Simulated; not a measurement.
Starting geometry of a relaxation of a model of amorphous Hf21O40 on rock-salt TiN (001), as a machine-learned potential (CHGNet) left it. It is a model cell: composition and starting density were chosen by hand.

```xyz
133
Lattice="9.0090 0.0000 0.0000 0.0000 9.0090 0.0000 0.0000 0.0000 19.1839" Properties=species:S:1:pos:R:3 pbc="T T T"
N      0.1368     8.7941    19.1582
N      0.0546     2.8652     0.0691
N      0.0980     5.8631     0.2775
N      3.1299     8.8351     0.3803
N      3.1206     2.8729     0.0247
N      3.1260     5.8591     0.2817
N      6.0499     8.8814    19.1416
N      6.1179     2.8460     0.3014
N      6.0357     5.7765    18.8507
N      1.6028     1.3436     2.3476
N      1.6125     4.3426     2.3554
N      1.6107     7.3499     2.3819
N      4.6191     1.3425     2.4013
N      4.6258     4.3522     2.3661
N      4.6396     7.3397     2.3916
N      7.6301     1.3231     2.3368
N      7.6157     4.3560     2.4005
N      7.6019     7.3516     2.3071
N      0.1215     8.8465     4.5120
N      0.1243     2.8579     4.5085
N      0.1265     5.8449     4.5693
N      3.1311     8.8470     4.5802
N      3.1265     2.8416     4.4833
N      3.1190     5.8624     4.5525
N      6.1235     8.8565     4.5361
N      6.1338     2.8325     4.5786
N      6.1413     5.8457     4.5433
N      1.6259     1.3543     6.5876
N      1.7059     4.3669     6.7582
N      1.6127     7.4206     6.9452
N      4.5638     1.3586     7.0761
N      4.6287     4.3377     6.6013
N      4.6483     7.3469     6.8486
N      7.6402     1.3379     6.6244
N      7.6228     4.3416     6.8793
N      7.6325     7.3658     6.5987
Ti     1.6367     1.2991     0.3839
Ti     1.5967     4.4189     0.3167
Ti     1.7004     7.3306     0.2841
Ti     4.6039     1.3311     0.3276
Ti     4.6268     4.3560     0.3875
Ti     4.5938     7.3477     0.3874
Ti     7.5609     1.3265     0.3236
Ti     7.5692     4.3959     0.4006
Ti     7.5732     7.3182     0.2524
Ti     0.1078     8.8269     2.3383
Ti     0.1029     2.8521     2.3585
Ti     0.1144     5.8626     2.3981
Ti     3.1207     8.8401     2.4491
Ti     3.1112     2.8491     2.3632
Ti     3.1083     5.8519     2.4261
Ti     6.1198     8.8512     2.3792
Ti     6.1255     2.8327     2.4219
Ti     6.1297     5.8543     2.4916
Ti     1.6027     1.3438     4.4765
Ti     1.6196     4.3525     4.5119
Ti     1.6054     7.3533     4.5412
Ti     4.6389     1.3400     4.5238
Ti     4.6349     4.3441     4.5038
Ti     4.6410     7.3527     4.5562
Ti     7.6350     1.3384     4.4850
Ti     7.6421     4.3360     4.5439
Ti     7.6385     7.3615     4.4870
Ti     0.0889     8.8975     6.6065
Ti     0.1453     2.8135     6.5954
Ti     0.1020     5.8830     6.5987
Ti     3.0836     8.8880     6.5541
Ti     3.1447     2.8412     6.4678
Ti     3.1587     5.8561     6.5645
Ti     6.1868     8.8515     6.5983
Ti     6.1346     2.8387     6.6326
Ti     6.1685     5.8126     6.5928
Hf     7.6659     1.0136     9.9014
Hf     0.0979     7.8018    13.0986
Hf     0.6194     5.3221    15.3753
Hf     8.8508     2.9562    17.1608
Hf     4.8380     7.1286     9.0434
Hf     5.7978     6.1221    12.7052
Hf     6.1648     5.7835    16.7293
Hf     3.0831     7.4708    15.2879
Hf     2.9740     3.2031    11.8137
Hf     5.2435     3.3197    14.4938
Hf     3.3192     8.3002    11.9312
Hf     8.5540     3.9320    12.3677
Hf     6.8125     0.8458    13.0001
Hf     1.4238     7.4871     9.2014
Hf     5.9438     0.1818    16.8014
Hf     0.2110     8.5546    17.0085
Hf     1.3795     1.6554    14.4270
Hf     1.8245     4.2760     9.0168
Hf     4.6648     1.4030     9.2795
Hf     7.5811     4.2904     9.2329
Hf     3.2269     2.8880    17.0053
O      2.0571     8.6970    13.8403
O      2.0318     7.7243    17.0797
O      1.5081     7.5648    11.4065
O      1.2176     2.6578    12.7214
O      7.7264     1.2217    17.0679
O      7.0055     7.6712    13.1889
O      7.1747     5.1731    11.4236
O      4.8853     3.9967    16.4798
O      7.9628     4.8078    16.7162
O      5.8081     1.1877    14.8366
O      3.3792     1.2512    12.0024
O      8.6253     0.6317    14.0603
O      6.0639     5.2556    14.5959
O      2.5345     5.6548    15.0353
O      7.3677     7.5468    17.0434
O      6.0820     8.8288     8.9235
O      4.2244     7.3667    13.5139
O      6.2884     2.6453     8.9252
O      3.0214     6.0362     8.9504
O      1.3327     1.4406    16.5521
O      1.5176     4.4166    11.0269
O      1.5769     4.1644    17.1371
O      8.0876     2.8276    10.7460
O      8.2969     0.1682    11.6021
O      0.1052     5.6490    13.3773
O      3.4218     2.9932     9.8023
O      3.3403     8.7080     9.6408
O      4.7685     6.9891    11.1062
O      0.2268     3.3213    14.9924
O      4.3644     1.2517    17.2790
O      3.2540     2.6028    14.8467
O      0.2561     3.0787     8.6366
O      4.8836     7.4356    16.2628
O      5.8793     1.0812    11.1341
O      0.1027     8.9301     8.9450
O      6.9671     2.9093    13.2774
O      4.4312     4.2135    12.7846
O      0.2578     5.7819     9.0017
O      0.2627     7.3515    15.2200
O      6.1715     5.6981     8.8432
```

Level of theory: PBE, scalar-relativistic without spin-orbit coupling (plane waves to 420 eV, PAW). Sampling: a 2×2×1 Γ-centred mesh; Fermi-Dirac width 0.1 eV; no spin polarisation. The cell may change along c alone.

Bonds are counted up to N-N 1.70 Å, N-Ti 2.48 Å, N-Hf 2.71 Å, N-O 1.64 Å, Ti-Ti 3.12 Å, Ti-Hf 3.23 Å, Ti-O 2.49 Å, Hf-Hf 3.34 Å, Hf-O 2.60 Å, O-O 1.58 Å. Two cations that share two anions don't count as bonded, nor two that share one unless they lie closer than Ti-Ti 3.04 Å, Ti-Hf 3.15 Å, Hf-Hf 3.25 Å.

Task: What does the relaxation do?

Result: The energy falls by 17 meV/atom in 12 steps, and the largest force component goes from 0.88 to 0.027 eV/Å. Self-consistency was reached. The volume changes by -3.4 %, to 1504.5 Å³ (the energy change holds a step of up to some meV/atom where a fresh plane-wave basis is taken at the new cell). Stress components of up to 1.2 GPa stay. Mean coordination at one set of cut-offs (metal atoms count anions alone where O, N, F or Cl are present; crystal and film together): N 5.72 to 5.78, Ti 5.78 to 5.86, Hf 6.00 to 6.19, O 3.20 to 3.33.

Task: How do the atoms move (Å, apart from the cell's own change and a common shift)?

Result: 
```json
[
 {"atom": "O104", "dx": "0.19", "dy": "0.04", "dz": "-0.36"},
 {"atom": "O132", "dx": "0.31", "dy": "0.06", "dz": "-0.04"},
 {"atom": "O126", "dx": "-0.14", "dy": "-0.04", "dz": "0.27"},
 {"atom": "O125", "dx": "-0.15", "dy": "-0.17", "dz": "0.15"},
 {"atom": "O95", "dx": "-0.12", "dy": "-0.19", "dz": "0.15"},
 {"atom": "N9", "dx": "0.02", "dy": "0.08", "dz": "0.25"},
 {"atom": "Hf84", "dx": "0.13", "dy": "-0.04", "dz": "0.20"},
 {"atom": "Hf91", "dx": "0.02", "dy": "-0.01", "dz": "0.24"},
 {"atom": "O97", "dx": "0.07", "dy": "-0.19", "dz": "-0.12"},
 {"atom": "Ti54", "dx": "0.01", "dy": "0.00", "dz": "-0.24"},
 {"atom": "O102", "dx": "-0.09", "dy": "-0.11", "dz": "0.18"},
 {"atom": "O116", "dx": "-0.07", "dy": "0.05", "dz": "0.20"},
 {"atom": "O129", "dx": "0.04", "dy": "0.02", "dz": "0.20"},
 {"atom": "Ti44", "dx": "0.03", "dy": "0.01", "dz": "-0.20"},
 {"atom": "Hf73", "dx": "0.13", "dy": "0.13", "dz": "-0.09"},
 {"atom": "O105", "dx": "0.06", "dy": "-0.01", "dz": "0.19"},
 {"atom": "Hf92", "dx": "-0.06", "dy": "0.05", "dz": "0.18"},
 {"atom": "O94", "dx": "0.13", "dy": "0.12", "dz": "-0.06"},
 {"atom": "O122", "dx": "0.07", "dy": "0.09", "dz": "-0.14"},
 {"atom": "O120", "dx": "-0.05", "dy": "-0.03", "dz": "-0.17"},
 {"atom": "O119", "dx": "-0.08", "dy": "0.04", "dz": "-0.16"},
 {"atom": "O117", "dx": "0.14", "dy": "0.07", "dz": "0.00"},
 {"atom": "Ti42", "dx": "-0.07", "dy": "0.03", "dz": "-0.14"},
 {"atom": "Ti43", "dx": "-0.07", "dy": "0.06", "dz": "-0.12"},
 {"atom": "N8", "dx": "-0.02", "dy": "0.01", "dz": "-0.15"},
 {"atom": "Hf75", "dx": "0.06", "dy": "0.06", "dz": "0.11"},
 {"atom": "O127", "dx": "0.14", "dy": "0.01", "dz": "0.04"},
 {"atom": "O101", "dx": "0.00", "dy": "0.03", "dz": "0.13"},
 {"atom": "O103", "dx": "-0.09", "dy": "-0.10", "dz": "-0.03"},
 {"atom": "O108", "dx": "0.04", "dy": "-0.04", "dz": "-0.12"},
 {"atom": "Ti38", "dx": "0.00", "dy": "0.05", "dz": "-0.12"},
 {"atom": "O113", "dx": "0.07", "dy": "0.00", "dz": "0.11"},
 {"atom": "Hf85", "dx": "0.10", "dy": "0.03", "dz": "0.07"},
 {"atom": "Ti41", "dx": "0.00", "dy": "-0.03", "dz": "-0.12"},
 {"atom": "N6", "dx": "0.00", "dy": "-0.01", "dz": "-0.12"},
 {"atom": "O110", "dx": "0.05", "dy": "0.04", "dz": "0.10"},
 {"atom": "N3", "dx": "0.01", "dy": "0.01", "dz": "-0.12"},
 {"atom": "Ti52", "dx": "-0.02", "dy": "0.03", "dz": "-0.12"},
 {"atom": "Ti69", "dx": "0.03", "dy": "-0.08", "dz": "0.09"},
 {"atom": "Ti68", "dx": "0.00", "dy": "-0.02", "dz": "0.12"},
 {"atom": "Hf90", "dx": "-0.10", "dy": "-0.05", "dz": "-0.04"},
 {"atom": "N34", "dx": "-0.02", "dy": "0.00", "dz": "0.12"},
 {"atom": "Hf79", "dx": "-0.04", "dy": "0.00", "dz": "0.10"},
 {"atom": "N4", "dx": "-0.03", "dy": "0.01", "dz": "-0.10"},
 {"atom": "O114", "dx": "-0.03", "dy": "0.04", "dz": "0.09"},
 {"atom": "Ti45", "dx": "0.05", "dy": "-0.01", "dz": "-0.09"},
 {"atom": "Ti37", "dx": "0.01", "dy": "-0.02", "dz": "-0.10"},
 {"atom": "Ti39", "dx": "-0.02", "dy": "-0.01", "dz": "-0.10"},
 {"atom": "Hf80", "dx": "-0.07", "dy": "-0.03", "dz": "0.07"},
 {"atom": "Ti40", "dx": "-0.02", "dy": "0.01", "dz": "-0.10"},
 {"atom": "O130", "dx": "0.08", "dy": "0.01", "dz": "-0.06"},
 {"atom": "Ti70", "dx": "0.01", "dy": "-0.03", "dz": "0.09"},
 {"atom": "O100", "dx": "0.07", "dy": "0.04", "dz": "0.06"},
 {"atom": "N28", "dx": "0.00", "dy": "0.00", "dz": "0.09"},
 {"atom": "O112", "dx": "0.00", "dy": "-0.09", "dz": "-0.03"},
 {"atom": "Ti47", "dx": "-0.03", "dy": "0.01", "dz": "-0.09"},
 {"atom": "Ti66", "dx": "-0.05", "dy": "0.00", "dz": "0.07"},
 {"atom": "N29", "dx": "-0.09", "dy": "-0.02", "dz": "0.00"},
 {"atom": "O107", "dx": "0.07", "dy": "-0.06", "dz": "0.00"},
 {"atom": "Ti67", "dx": "-0.01", "dy": "0.03", "dz": "0.08"},
 {"atom": "Ti65", "dx": "-0.02", "dy": "-0.04", "dz": "0.07"},
 {"atom": "O118", "dx": "0.00", "dy": "0.07", "dz": "0.05"},
 {"atom": "Hf88", "dx": "-0.04", "dy": "0.06", "dz": "-0.04"},
 {"atom": "O123", "dx": "-0.06", "dy": "-0.03", "dz": "-0.05"},
 {"atom": "O131", "dx": "-0.07", "dy": "-0.04", "dz": "-0.01"},
 {"atom": "Hf89", "dx": "0.08", "dy": "0.01", "dz": "0.02"},
 {"atom": "O96", "dx": "0.06", "dy": "-0.05", "dz": "0.01"},
 {"atom": "N30", "dx": "-0.01", "dy": "-0.04", "dz": "-0.07"},
 {"atom": "N32", "dx": "-0.01", "dy": "-0.02", "dz": "0.08"},
 {"atom": "Hf81", "dx": "0.01", "dy": "0.05", "dz": "-0.06"},
 {"atom": "O106", "dx": "0.02", "dy": "0.04", "dz": "0.07"},
 {"atom": "Ti71", "dx": "-0.04", "dy": "0.00", "dz": "0.07"},
 {"atom": "N31", "dx": "0.01", "dy": "-0.01", "dz": "-0.08"},
 {"atom": "Hf74", "dx": "0.05", "dy": "0.01", "dz": "-0.05"},
 {"atom": "N5", "dx": "-0.05", "dy": "-0.01", "dz": "0.06"},
 {"atom": "O99", "dx": "0.06", "dy": "0.04", "dz": "0.02"},
 {"atom": "N36", "dx": "-0.01", "dy": "-0.02", "dz": "0.07"},
 {"atom": "O128", "dx": "0.03", "dy": "-0.03", "dz": "-0.06"},
 {"atom": "O98", "dx": "-0.06", "dy": "0.02", "dz": "-0.03"},
 {"atom": "Ti50", "dx": "-0.01", "dy": "0.00", "dz": "-0.07"},
 {"atom": "Hf86", "dx": "0.02", "dy": "-0.04", "dz": "-0.05"},
 {"atom": "Ti72", "dx": "-0.03", "dy": "-0.01", "dz": "0.06"},
 {"atom": "O124", "dx": "0.04", "dy": "0.00", "dz": "-0.06"},
 {"atom": "Ti56", "dx": "-0.01", "dy": "-0.01", "dz": "0.07"},
 {"atom": "N1", "dx": "-0.03", "dy": "0.05", "dz": "0.03"},
 {"atom": "N33", "dx": "-0.02", "dy": "0.00", "dz": "-0.06"},
 {"atom": "O111", "dx": "-0.03", "dy": "0.04", "dz": "0.05"},
 {"atom": "N27", "dx": "-0.02", "dy": "0.00", "dz": "-0.06"},
 {"atom": "N15", "dx": "-0.03", "dy": "0.01", "dz": "-0.06"},
 {"atom": "Ti64", "dx": "-0.01", "dy": "0.00", "dz": "0.06"},
 {"atom": "Hf78", "dx": "0.04", "dy": "0.04", "dz": "0.03"},
 {"atom": "Hf77", "dx": "-0.03", "dy": "0.01", "dz": "-0.06"},
 {"atom": "N17", "dx": "0.00", "dy": "0.00", "dz": "-0.06"},
 {"atom": "N2", "dx": "0.04", "dy": "-0.03", "dz": "0.03"},
 {"atom": "Hf87", "dx": "-0.04", "dy": "-0.03", "dz": "0.00"},
 {"atom": "Ti51", "dx": "-0.02", "dy": "0.00", "dz": "-0.05"},
 {"atom": "Hf82", "dx": "0.01", "dy": "0.05", "dz": "0.02"},
 {"atom": "N35", "dx": "0.01", "dy": "-0.02", "dz": "-0.05"},
 {"atom": "Hf93", "dx": "-0.01", "dy": "0.01", "dz": "0.05"},
 {"atom": "O121", "dx": "0.00", "dy": "0.04", "dz": "0.03"},
 {"atom": "N14", "dx": "-0.02", "dy": "0.00", "dz": "-0.05"},
 {"atom": "Ti46", "dx": "-0.01", "dy": "0.00", "dz": "-0.05"},
 {"atom": "Ti60", "dx": "0.00", "dy": "-0.03", "dz": "0.04"},
 {"atom": "O115", "dx": "-0.04", "dy": "0.03", "dz": "-0.01"},
 {"atom": "Hf76", "dx": "0.00", "dy": "-0.04", "dz": "-0.02"},
 {"atom": "Ti62", "dx": "-0.04", "dy": "0.01", "dz": "0.02"},
 {"atom": "O109", "dx": "0.02", "dy": "0.04", "dz": "-0.01"},
 {"atom": "Ti63", "dx": "-0.04", "dy": "0.00", "dz": "0.00"},
 {"atom": "Ti53", "dx": "-0.01", "dy": "0.01", "dz": "-0.04"},
 {"atom": "Hf83", "dx": "0.03", "dy": "0.02", "dz": "0.02"},
 {"atom": "N21", "dx": "-0.03", "dy": "0.00", "dz": "-0.02"},
 {"atom": "N7", "dx": "0.00", "dy": "-0.04", "dz": "0.00"},
 {"atom": "Ti57", "dx": "-0.02", "dy": "0.00", "dz": "0.03"},
 {"atom": "N23", "dx": "-0.01", "dy": "0.00", "dz": "0.03"},
 {"atom": "N16", "dx": "-0.02", "dy": "0.02", "dz": "-0.02"},
 {"atom": "Ti61", "dx": "-0.02", "dy": "-0.01", "dz": "0.02"},
 {"atom": "O133", "dx": "-0.03", "dy": "-0.01", "dz": "0.01"},
 {"atom": "Ti58", "dx": "0.00", "dy": "0.00", "dz": "0.03"},
 {"atom": "N20", "dx": "-0.03", "dy": "-0.01", "dz": "0.00"},
 {"atom": "N13", "dx": "-0.02", "dy": "0.00", "dz": "-0.02"},
 {"atom": "N26", "dx": "-0.01", "dy": "0.01", "dz": "-0.02"},
 {"atom": "N11", "dx": "-0.01", "dy": "0.01", "dz": "-0.02"},
 {"atom": "Ti59", "dx": "-0.01", "dy": "0.01", "dz": "-0.02"},
 {"atom": "N10", "dx": "-0.01", "dy": "0.00", "dz": "-0.02"},
 {"atom": "Ti55", "dx": "-0.02", "dy": "0.01", "dz": "0.00"},
 {"atom": "N19", "dx": "-0.02", "dy": "0.00", "dz": "0.00"},
 {"atom": "N22", "dx": "-0.02", "dy": "0.00", "dz": "0.01"},
 {"atom": "N25", "dx": "-0.01", "dy": "0.00", "dz": "-0.02"},
 {"atom": "N18", "dx": "0.00", "dy": "0.00", "dz": "-0.02"},
 {"atom": "Ti48", "dx": "0.00", "dy": "0.00", "dz": "-0.02"},
 {"atom": "N24", "dx": "-0.01", "dy": "-0.01", "dz": "-0.01"},
 {"atom": "N12", "dx": "0.00", "dy": "0.00", "dz": "-0.02"},
 {"atom": "Ti49", "dx": "-0.01", "dy": "0.00", "dz": "-0.01"}
]
```
